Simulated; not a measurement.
## SnO under a change: Sn on a O site (antisite), symmetric start

The parent structure is an 8-atom supercell of SnO in the litharge type structure (space group P4/nmm, No. 129; a = 3.7934 Å, c = 4.7643 Å; layered, stacked along the Cartesian z axis) at its relaxed geometry.

The change: a neutral Sn on a O site (antisite), symmetric start, atoms relaxed at fixed cell.

The values are results of Kohn–Sham DFT with the r2SCAN+rVV10 functional, run with PAW and 500 eV plane waves, scalar-relativistic without spin-orbit coupling, not measurements. k-mesh 6×6×6 (Γ-centred); smearing 0.05 eV (Fermi–Dirac).

| quantity | base | changed | shift |
|---|---|---|---|
| pressure | 0.0 GPa | 11.8 GPa | +11.8 GPa |
| energy gained by relaxation | – | 8.67 eV | – |
| largest displacement of a host atom from its site in the perfect cell | – | 0.49 Å | – |
| mean distance from the defect site to its nearest host atoms | 2.22 Å | 2.70 Å | +0.48 Å |

Final structure:

```xyz
8
Lattice="3.7934 -3.7934 0.0000 0.0000 3.7934 -4.7643 0.0000 3.7934 4.7643" Properties=species:S:1:pos:R:3 pbc="T T T"
Sn     2.2529     0.0000     1.4818
Sn     1.5405     3.7934     1.4818
Sn     0.0000     5.3338    -1.4818
Sn     0.0000     2.2529    -1.4818
Sn     0.0000     0.0000     0.0000
O      0.0000     3.7934     0.0000
O      1.8967     1.8967     0.0000
O      1.8967    -1.8967     0.0000
```

In so small a cell the defect repeats every few ångströms: this is an ordered compound, not a dilute defect. A case with no gap was solved on a k-mesh chosen for an insulator, which is coarse for it. The defect started on the symmetric site and kept its symmetry, so it may sit on a saddle. All final runs are without spin polarisation. The defect cell is not spin-polarised.
